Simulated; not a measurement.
**PBE against r2SCAN: Rh, biaxial strain +3.46 %, plane normal [110], relaxed out of plane**

Take Rh in the fcc (Cu type) structure (space group Fm-3m, No. 225; a = 3.832 Å; relaxed with 0.1 eV smearing) as the base. Axes: x, y, z lie along the cube axes.

(Cell as relaxed with PBE.)

Levels (PAW, earlier PAW set): PBE (420 eV, no SOC); r2SCAN (500 eV, spin-orbit coupling left out).

Each level relaxes its own structure.

| base | PBE | r2SCAN |
|---|---|---|
| volume per atom | 14.07 Å³ | 13.74 Å³ |
| lattice parameter a | 3.832 Å | 3.802 Å |
| band gap | zero | zero |

Now apply this change: tensile biaxial strain of 3.46 % in the plane normal to [110], as in epitaxy on a mismatched substrate; the out-of-plane cell vector and the atoms relax.

```csv
quantity,PBE,r2SCAN
volume per atom,14.79 Å³,…
"pressure (mean of the normal stresses, compression positive)",-10.4 GPa,…
```

### Question
Predict the r2SCAN column.

### Answer

- volume per atom, r2SCAN: 14.43 Å³
- pressure (mean of the normal stresses, compression positive), r2SCAN: -11.3 GPa

PBE's volume per atom lies 0.36 Å³ above r2SCAN's (2.5 %); PBE's pressure lies 0.9 GPa above r2SCAN's. Neither level is exact; r2SCAN is the comparison here, not a measurement.

A biaxial case was relaxed in a doubled cell and then solved in the primitive one. Stability against distortions was not tested. All final runs are without spin polarisation. Rh lies near a magnetic instability that expansion can trigger; it was not tested.
